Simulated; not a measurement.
A bare Cu wire along [100], 25 atoms a period, off equilibrium:

```xyz
25
Lattice="18.5000 0.0000 0.0000 0.0000 18.5000 0.0000 0.0000 0.0000 3.6300" Properties=species:S:1:pos:R:3 pbc="T T T"
Cu     5.6200     5.6200     0.0000
Cu     5.6200     7.4350     1.8150
Cu     5.6200     9.2500     0.0000
Cu     5.6200    11.0650     1.8150
Cu     5.6200    12.8800     0.0000
Cu     7.4350     5.6200     1.8150
Cu     7.4350     7.4350     0.0000
Cu     7.4350     9.2500     1.8150
Cu     7.4350    11.0650     0.0000
Cu     7.4350    12.8800     1.8150
Cu     9.2500     5.6200     0.0000
Cu     9.2500     7.4350     1.8150
Cu     9.2500     9.2500     0.0000
Cu     9.2500    11.0650     1.8150
Cu     9.2500    12.8800     0.0000
Cu    11.0650     5.6200     1.8150
Cu    11.0650     7.4350     0.0000
Cu    11.0650     9.2500     1.8150
Cu    11.0650    11.0650     0.0000
Cu    11.0650    12.8800     1.8150
Cu    12.8800     5.6200     0.0000
Cu    12.8800     7.4350     1.8150
Cu    12.8800     9.2500     0.0000
Cu    12.8800    11.0650     1.8150
Cu    12.8800    12.8800     0.0000
```

Method: PBE (plane waves to 420 eV, PAW). Mesh 1×1×18. No spin polarisation. Periodic along z alone, with about 11 Å of vacuum beside it. An idealised model, cut from the bulk lattice. Fermi–Dirac width 0.05 eV.

What forces act on the atoms (eV/Å, in the order given)?


```tsv
atom	Fx	Fy	Fz
Cu1	0.499	0.499	0.000
Cu2	0.229	-0.083	0.000
Cu3	0.212	0.000	0.000
Cu4	0.229	0.083	0.000
Cu5	0.499	-0.499	0.000
Cu6	-0.083	0.229	0.000
Cu7	-0.312	-0.312	0.000
Cu8	-0.171	0.000	0.000
Cu9	-0.312	0.312	0.000
Cu10	-0.083	-0.229	0.000
Cu11	0.000	0.212	0.000
Cu12	0.000	-0.171	0.000
Cu13	0.000	0.000	0.000
Cu14	0.000	0.171	0.000
Cu15	0.000	-0.212	0.000
Cu16	0.083	0.229	0.000
Cu17	0.312	-0.312	0.000
Cu18	0.171	0.000	0.000
Cu19	0.312	0.312	0.000
Cu20	0.083	-0.229	0.000
Cu21	-0.499	0.499	0.000
Cu22	-0.229	-0.083	0.000
Cu23	-0.212	0.000	0.000
Cu24	-0.229	0.083	0.000
Cu25	-0.499	-0.499	0.000
```
